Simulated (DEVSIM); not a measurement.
System: TiN/Al2O3/n-Ge capacitor, at 400 K.

```csv
layer (left to right),material,thickness (nm),Nd (cm⁻³)
1,Al2O3,3.10,-
2,Ge,5200,1.3e16
```

Metal gate on the left, work function 4.7 eV. Fixed charge at the semiconductor interface 0 cm⁻² (in units of +e); no interface traps.

This is a model device: material constants are rounded textbook-type values typed into the input, and sizes, dopings and lifetimes were drawn at random. Values at 300 K; Nc and Nv go as T^1.5, mobilities as T to minus their exponent, the gap by Varshni's rule with the affinity fixed.

| parameter | Al2O3 | Ge |
|---|---|---|
| gap (eV) | 6.8 | 0.664 |
| affinity (eV) | 1.35 | 4 |
| permittivity | 9 | 16 |
| Nc (cm⁻³) | - | 1.04e19 |
| Nv (cm⁻³) | - | 6e18 |
| Varshni α (eV/K) | - | 0.000477 |
| Varshni β (K) | - | 235 |

Model (solved in DEVSIM): 1D Poisson equation in equilibrium, Boltzmann statistics, complete ionisation; no quantum confinement or tunnelling. Metal contacts follow the ideal Schottky-Mott rule: no Fermi-level pinning, no interface dipoles.

Give the band bending (positive: bands bend down) and minority sheet density.


```json
[
 {"Vg (V)": "-0.05", "ψs (V)": "-0.371", "minority carriers (cm⁻²)": "2.0e12"},
 {"Vg (V)": "0.1", "ψs (V)": "-0.303", "minority carriers (cm⁻²)": "7.0e11"},
 {"Vg (V)": "0.25", "ψs (V)": "-0.190", "minority carriers (cm⁻²)": "1.4e11"},
 {"Vg (V)": "0.4", "ψs (V)": "-0.050", "minority carriers (cm⁻²)": "8.2e10"},
 {"Vg (V)": "0.55", "ψs (V)": "0.080", "minority carriers (cm⁻²)": "7.9e10"},
 {"Vg (V)": "0.7", "ψs (V)": "0.175", "minority carriers (cm⁻²)": "7.9e10"},
 {"Vg (V)": "0.85", "ψs (V)": "0.232", "minority carriers (cm⁻²)": "7.9e10"}
]
```
